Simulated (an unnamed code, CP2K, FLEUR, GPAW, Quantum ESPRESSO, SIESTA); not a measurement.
One structure in several programs: a sheet of SnSe₂ (3 atoms in the cell)

Self-consistent single point.

```yaml
crystal:
  lattice:
    - [3.81246, 0.00000, 0.00000]
    - [-1.90623, 3.30169, 0.00000]
    - [0.00000, 0.00000, 17.09974]
  atoms:
    - { symbol: Sn, position: [0.99910, 0.98688, 0.50141] }
    - { symbol: Se, position: [0.33572, 0.67534, 0.58580] }
    - { symbol: Se, position: [0.66518, 0.33778, 0.41279] }
```

Shared settings, as the unnamed code writes them: kpoints.mp_grid.grid = 5 5 1; scf.occupations.method = gaussian; scf.occupations.width = 0.0073 Ry. Potentials and cutoffs stand in the table.

```tsv
code	model	largest force (eV/Å)	gap on the mesh (eV)	cutoff
GPAW	PBEsol, GPAW PAW datasets PBEsol (made by gpaw-setup)	1.423	1.192	550 eV
CP2K	PBEsol, GPW, DZVP-MOLOPT-SR-GTH basis, GTH-PBE potentials (GTH_POTENTIALS)	1.958	1.189	grid 400 Ry
unnamed code	PBEsol, default PAW files made with PBE	1.445	1.185	default
FLEUR	PBEsol, all-electron FLAPW (FLEUR, film geometry), scalar-relativistic valence	1.516	1.217	Kmax 3.5 1/bohr
Quantum ESPRESSO	PBEsol, GBRV 1.5 ultrasoft (PBESOL) pseudopotentials	1.456	1.174	40 Ry
SIESTA	GGA PBEsol, numerical atomic orbitals DZP, PseudoDojo PBEsol standard norm-conserving potentials (rewritten from UPF to PSML)	2.093	1.277	grid 350 Ry
```

Size of the force on each atom (eV/Å): Sizes of forces hide their directions.

```tsv
code	Sn1	Se2	Se3
GPAW	0.847	1.423	0.763
CP2K	0.928	1.958	1.248
unnamed code	0.845	1.445	0.788
FLEUR	0.870	1.516	0.847
Quantum ESPRESSO	0.849	1.456	0.796
SIESTA	0.927	2.093	1.410
```

Gaps are read on the mesh.

The spread over the programs that give each value: largest force within 0.670 eV/Å; gap on the mesh within 0.103 eV.

CP2K and SIESTA use small atom-centred bases, whose incompleteness enters pressures, forces and empty levels differently from a plane-wave cutoff. FLEUR treats all electrons, but the usual bases taken here (sphere radii, linearisation, local orbitals, empty states) were not tested for convergence, so the values are no reference for the others. In the force vectors, CP2K (by 0.517) and SIESTA (by 0.652) lie more than 0.08 eV/Å from the median of the plane-wave programs.

The starting cell was generated: these elements placed on a structure prototype, without a prior relaxation; it need not be a known phase or ordering of this composition. Its atoms were displaced at random.

Left out of this page: ABINIT (with a known weakness of the program).

Keys are those of the unnamed code.
